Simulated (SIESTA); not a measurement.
## SIESTA run on AlN (P6_3mc, 8 atoms in the cell): self-consistent single point

Method of the run: LDA PW92, numerical atomic orbitals DZP, PseudoDojo LDA standard norm-conserving potentials (rewritten from UPF to PSML) (SIESTA 5.4.2).

Input as run:

```
# files in the folder: Al.psml N.psml (PseudoDojo LDA standard)
SystemName  AlN
SystemLabel siesta

NumberOfAtoms                8
NumberOfSpecies              2
%block ChemicalSpeciesLabel
  1 13 Al
  2 7 N
%endblock ChemicalSpeciesLabel
LatticeConstant              3.090347 Ang
%block LatticeVectors
     1.000000000    0.000000000    0.000000000
    -0.500000162    0.866025401    0.000000000
     0.000000000    0.000000000    3.273744340
%endblock LatticeVectors
AtomicCoordinatesFormat      Ang
%block AtomicCoordinatesAndAtomicSpecies
     0.000000000    0.000000000    0.000000000  1
     0.000000000    0.000000000    5.058503000  1
     1.545174879    0.892105441    7.589575561  1
    -0.000001879    1.784213559    2.531072561  1
     0.000000000    0.000000000    8.216627593  2
     0.000000000    0.000000000    3.158124593  2
     1.545174879    0.892105441    5.698808310  2
    -0.000001879    1.784213559    0.640305310  2
%endblock AtomicCoordinatesAndAtomicSpecies

XC.functional                LDA
XC.authors                   PW92
PAO.BasisSize                DZP
PAO.EnergyShift              0.005 Ry
MeshCutoff                   400 Ry
%block kgrid.MonkhorstPack
   10   0   0  0.0
    0  10   0  0.0
    0   0   3  0.0
%endblock kgrid.MonkhorstPack
OccupationFunction           FD
ElectronicTemperature        0.1 eV

MaxSCFIterations             150
SCF.Mixer.Method             Broyden
SCF.Mixer.Weight             0.25
SCF.Mixer.History            8
SCF.DM.Tolerance             1.0E-04
Diag.ParallelOverK           true
WriteForces                  true
```

The program printed (abridged):

```
reinit: Reading from file input.fdf

reinit: System Name: AlN
reinit: System Label: siesta

coor:   Atomic-coordinates input format  =     Cartesian coordinates
coor:                                          (in Angstroms)

siesta: Atomic coordinates (Bohr) and species
siesta:      0.00000   0.00000   0.00000  1        1
siesta:      0.00000   0.00000   9.55919  1        2
siesta:      2.91996   1.68583  14.34222  1        3
siesta:     -0.00000   3.37167   4.78303  1        4
siesta:      0.00000   0.00000  15.52718  2        5
siesta:      0.00000   0.00000   5.96799  2        6
siesta:      2.91996   1.68583  10.76919  2        7
siesta:     -0.00000   3.37167   1.21000  2        8

siesta: System type = bulk

initatomlists: Number of atoms, orbitals, and projectors:      8   104   104

siesta: ******************** Simulation parameters ****************************
redata: Spin configuration                          = none
redata: Time-Reversal Symmetry                      = T
redata: Number of Atomic Species                    =        2
redata: Mesh Cutoff                                 =   400.0000 Ry
redata: Net charge of the system                    =     0.0000 |e|
redata: Min. number of SCF Iter                     =        0
redata: Max. number of SCF Iter                     =      150
redata: SCF convergence failure will abort job
redata: SCF mix quantity                            = Hamiltonian
redata: Mix DM or H after convergence               =   F
redata: Recompute H after scf cycle                 =   F
redata: Mix DM in first SCF step                    =   T
redata: No kicks to SCF
redata: DM Mixing Weight for Kicks                  =     0.5000
redata: Require Harris convergence for SCF          =   F
redata: Harris energy tolerance for SCF             =     0.000100 eV
redata: Require DM convergence for SCF              =   T
redata: DM tolerance for SCF                        =     0.000100
redata: Require EDM convergence for SCF             =   F
redata: EDM tolerance for SCF                       =     0.001000 eV
redata: Require H convergence for SCF               =   T
redata: Hamiltonian tolerance for SCF               =     0.001000 eV
redata: Require (free) Energy convergence for SCF   =   F
redata: (free) Energy tolerance for SCF             =     0.000100 eV
redata: Using DFT-D3 dispersion                     =   F
redata: Using Saved Data (generic)                  =   F
redata: Method of Calculation                       = Diagonalization
redata: Electronic Temperature                      =  1160.4518 K
redata: Number of TDED substeps                     =        3
redata: Dynamics option                             = Single-point calculation
redata: Save all siesta data in one NC              =   F
redata: ***********************************************************************

%block SCF.Mixers
  Broyden
%endblock SCF.Mixers

%block SCF.Mixer.Broyden
  # Mixing method
  method broyden

  # Mixing options
  weight 0.2500
  weight.linear 0.2500
  weight.prime 0.2500
  history 8
%endblock SCF.Mixer.Broyden

DM_history_depth set to one: no extrapolation allowed by default for geometry relaxation
Size of DM history Fstack: 1
Total number of electrons:    32.000000
Total ionic charge:    32.000000

* ProcessorY, Blocksize:    1  64

* Orbital distribution balance (max,min):   104   104

k-point displ. along   1 input, could be:     0.00    0.50
k-point displ. along   2 input, could be:     0.00    0.50
 Kpoints in:          180 . Kpoints trimmed:          167

siesta: k-grid: Number of k-points = 167
siesta: k-points from Monkhorst-Pack grid
siesta: k-cutoff (effective) =    15.176 Ang
siesta: k-point supercell and displacements
siesta: k-grid:    10     0     0      0.000
siesta: k-grid:     0    10     0      0.000
siesta: k-grid:     0     0     3      0.000

diag: Algorithm                                     = D&C
diag: Parallel over k                               =   F
diag: Use parallel 2D distribution                  =   F
diag: Parallel block-size                           = 64
diag: Parallel distribution                         =     1 x     1
diag: Used triangular part                          = Lower
diag: Absolute tolerance                            =  0.100E-15
diag: Orthogonalization factor                      =  0.100E-05
diag: Memory factor                                 =  1.0000

superc: Internal auxiliary supercell:     9 x     9 x     3  =     243
superc: Number of atoms, orbitals, and projectors:   1944  25272  25272

                        Single-point calculation

superc: Internal auxiliary supercell:     9 x     9 x     3  =     243
superc: Number of atoms, orbitals, and projectors:   1944  25272  25272

outcell: Unit cell vectors (Ang):
        3.090347    0.000000    0.000000
       -1.545174    2.676319    0.000000
        0.000000    0.000000   10.117006

outcell: Cell vector modules (Ang)   :    3.090347    3.090347   10.117006
outcell: Cell angles (23,13,12) (deg):     90.0000     90.0000    120.0000
outcell: Cell volume (Ang**3)        :     83.6753
new_DM -- step:     1
Initializing Density Matrix...

Attempting to read DM from file... Failed...
DM filled with atomic data:

InitMesh: MESH = 36 x 36 x 128 = 165888
InitMesh: Mesh cutoff (required, used) =   400.000   442.403 Ry

stepf: Fermi-Dirac step function

        iscf     Eharris(eV)        E_KS(eV)     FreeEng(eV)     dDmax    Ef(eV) dHmax(eV)
   scf:    1    -1345.305986    -1385.452975    -1385.452975  1.528002 -8.750390  8.854867
   scf:    2    -1401.794904    -1395.172733    -1395.172733  0.130906 -7.078981  2.964720
   scf:    3    -1396.756492    -1396.363533    -1396.363533  0.069063 -6.492131  0.078828
   scf:    4    -1396.368561    -1396.366684    -1396.366684  0.025064 -6.546650  0.055445
   scf:    5    -1396.367178    -1396.367053    -1396.367053  0.007016 -6.527255  0.015329
   scf:    6    -1396.367375    -1396.367240    -1396.367240  0.007385 -6.519170  0.001630
   scf:    7    -1396.367242    -1396.367241    -1396.367241  0.000354 -6.518890  0.001170
   scf:    8    -1396.367242    -1396.367242    -1396.367242  0.000116 -6.518852  0.000756
   scf:    9    -1396.367242    -1396.367242    -1396.367242  0.000066 -6.518838  0.000489

SCF Convergence by DM+H criterion
max |DM_out - DM_in|         :     0.0000656878
max |H_out - H_in|      (eV) :     0.0004889000
SCF cycle converged after 9 iterations

Using DM_out to compute the final energy and forces

siesta: E_KS(eV) =            -1396.3672

siesta: E_KS - E_eggbox =     -1396.3672

siesta: Atomic forces (eV/Ang):
     1   -0.000018    0.000011    0.258836
     2    0.000018   -0.000011    0.258836
     3   -0.000020    0.000013   -0.069922
     4    0.000020   -0.000013   -0.069921
     5    0.000019   -0.000012    0.054772
     6   -0.000019    0.000012    0.054772
     7   -0.000019    0.000012   -0.244733
     8    0.000019   -0.000012   -0.244733
   Tot    0.000000    0.000000   -0.002093
   Max    0.258836
   Res    0.105979    sqrt( Sum f_i^2 / 3N )
   Max    0.258836    constrained

Stress tensor Voigt[x,y,z,yz,xz,xy] (kbar):       29.45       29.45       53.42        0.00       -0.00        0.00
(Free)E + p*V (eV/cell)    -1398.3224
Target enthalpy (eV/cell)    -1396.3672

siesta: Program's energy decomposition (eV):
siesta: Ebs     =      -437.334623
siesta: Eions   =      2594.797489
siesta: Ena     =       854.291973
siesta: Ekin    =       889.020295
siesta: Enl     =       -73.046534
siesta: Eso     =         0.000000
siesta: Edftu   =         0.000000
siesta: DEna    =       -14.268683
siesta: DUscf   =         4.233548
siesta: DUext   =         0.000000
siesta: Ex      =      -405.866218
siesta: Ec      =       -55.934132
siesta: Exc     =      -461.800350
siesta: Eharris =     -1396.367242
siesta: Etot    =     -1396.367242
siesta: FreeEng =     -1396.367242

siesta: Atomic forces (eV/Ang):
siesta:      1   -0.000018    0.000011    0.258836
siesta:      2    0.000018   -0.000011    0.258836
siesta:      3   -0.000020    0.000013   -0.069922
siesta:      4    0.000020   -0.000013   -0.069921
siesta:      5    0.000019   -0.000012    0.054772
siesta:      6   -0.000019    0.000012    0.054772
siesta:      7   -0.000019    0.000012   -0.244733
siesta:      8    0.000019   -0.000012   -0.244733
siesta: ----------------------------------------
siesta:    Tot    0.000000    0.000000   -0.002093

siesta: Stress tensor (static) (eV/Ang**3):
siesta:     0.018378    0.000000   -0.000000
siesta:     0.000000    0.018379    0.000000
siesta:    -0.000000    0.000000    0.033340

siesta: Cell volume =         83.675272 Ang**3

siesta: Pressure (static):
siesta:                Solid            Molecule  Units
siesta:          -0.00025449         -0.00024068  Ry/Bohr**3
siesta:          -0.02336596         -0.02209844  eV/Ang**3
siesta:         -37.43639280        -35.40560912  kBar
```

The run converged in 9 iterations.

The starting cell was generated: these elements placed on a structure prototype, without a prior relaxation; it need not be a known phase or ordering of this composition. Its lattice was rescaled by a random factor within 2.5 % of one. Values carry the incompleteness of an atom-centred basis. With a pressure of about -4 GPa the cell is away from its equilibrium volume at this level.

Cost on one core of a shared machine: roughly 2 min.
